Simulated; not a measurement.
System: CsCl-type FeCo. Method: r²SCAN (plane waves, PAW).

Run with plane-wave cutoff 560 eV, 20×20×20 k mesh, Fermi–Dirac smearing 0.05 eV, spin-polarised start, scalar-relativistic PAW data made under PBE.

Cell (relaxed at this level):

```xyz
2
Lattice="2.8381 0.0000 0.0000 0.0000 2.8381 0.0000 0.0000 0.0000 2.8381" Properties=species:S:1:pos:R:3 pbc="T T T"
Fe     0.0000     0.0000     0.0000
Co     1.4191     1.4191     1.4191
```

Question: What does this level give for the bulk modulus B0?

Answer: 
- bulk modulus B0 = 197 GPa

The run finds no gap.

Note: the magnetic order was assumed, not searched for or taken from measurement; the bulk modulus is −V dP/dV from two relaxed cells at ±2 % in volume.

The computed numbers hold no vibrational or temperature effects.

Cost on a shared machine: around 2.1 core-minutes (rough).
